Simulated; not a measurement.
A working input for NiOs₃ (Pm-3n, 8 atoms in the cell) (DFT, PBE, plane waves, default PAW files):

Input:
```yaml
crystal:
  lattice:
    - [4.88518300, 0.00000000, 0.00000000]
    - [0.00000000, 4.88518300, 0.00000000]
    - [0.00000000, 0.00000000, 4.88518300]
  atoms:
    - { symbol: Os, position: [0.25000000, 0.00000000, 0.50000000] }
    - { symbol: Os, position: [0.75000000, 0.00000000, 0.50000000] }
    - { symbol: Os, position: [0.00000000, 0.50000000, 0.25000000] }
    - { symbol: Os, position: [0.00000000, 0.50000000, 0.75000000] }
    - { symbol: Os, position: [0.50000000, 0.25000000, 0.00000000] }
    - { symbol: Os, position: [0.50000000, 0.75000000, 0.00000000] }
    - { symbol: Ni, position: [0.00000000, 0.00000000, 0.00000000], spin: 2.0 }
    - { symbol: Ni, position: [0.50000000, 0.50000000, 0.50000000], spin: 2.0 }
kpoints:
  mp_grid: { grid: [5, 5, 5] }
hamiltonian:
  xc: pbe
  pseudopotentials: { kind: paw }
magnetization:
  spin_polarized: true
scf:
  occupations: { method: methfessel_paxton, width: 0.2 eV }
output:
  forces: true
  eigenvalues: true
  stress: true
```

The run converged in 19 iterations: free energy E − TS (on the zero of these files) -79982.0434 eV; Fermi level (on the code's own zero) 21.90 eV; pressure -13.49 GPa; size of the cell's spin moment 0.00 μB. Each of these slips is then made, one at a time:

(1)
```diff
-  mp_grid: { grid: [5, 5, 5] }
+  mp_grid: { grid: [1, 1, 1] }
```

(2)
Cartesian positions in Å typed under `position`, which is read as fractional

Predict the outcome of each change.


(1) A single k-point for a small metallic cell. The run converged in 21 iterations without an error; against the sound input the free energy goes down by 528 meV/atom, the pressure goes from -13.49 to -24.74 GPa and the size of the net moment goes from 0.00 to 0.26 μB/atom.

(2) Fractional and Cartesian coordinates mixed up. The run converged in 21 iterations without an error; against the sound input the free energy goes up by 549 meV/atom, the pressure goes from -13.49 to 19.88 GPa and the largest force goes from 0.000 to 7.429 eV/Å.

The starting cell was generated: these elements placed on a structure prototype, without a prior relaxation; it need not be a known phase or ordering of this composition. In the base run and in (2) the starting moments vanished: both ended non-magnetic, which need not be the lowest state. The program warned that a starting moment was not kept. In the base run, with a pressure of about -13 GPa the cell is away from its equilibrium volume at this level. The program's pressure includes its estimate of the finite-basis (Pulay) stress.

Left out of this page: 4 runs of the series outside the window shown, repeating another row's setting, or not comparable.
